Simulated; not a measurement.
Surface energy of the (100) surface of tetragonal PbTiO3 in its 1x1 cell (cut with top plane O + Pb, bottom plane 2 O + Ti), relaxed from an ideal cut (the real face may reconstruct), with unlike faces, outermost plane spacing 1.92 Å in the ideal cut, worked from total energies, which count from the potentials' own zero.

All values below come from PBE (plane waves to 420 eV, PAW).

Set-up: 20 atoms, O12Pb4Ti4, 13.4 Å thick at the start; in-plane cell held at PBE's bulk lattice, 3.84 Å by 4.78 Å, where the long side is the polar axis, which PBE stretches far beyond that of real PbTiO3; mesh 7x6x1; 0.025 eV smearing; dipole correction on; all atoms relaxed; symmetry of the start imposed; no spin, no spin-orbit, no U.

```csv
quantity,value
"slab, O12Pb4Ti4",-64448.8430 eV
"bulk cell, O3PbTi, on the slab's in-plane mesh",-16112.5568 eV
area of one face,18.354 Å²
```

What surface energy follows, as the mean over the slab's two faces?

the slab holds N = 4 bulk cells, so E(slab) − N·E(bulk) = 1.384 eV. Divided by 2A = 36.71 Å² this is 37.7 meV/Å², and with 1 eV/Å² = 16.02 J/m², γ = 0.60 J/m².
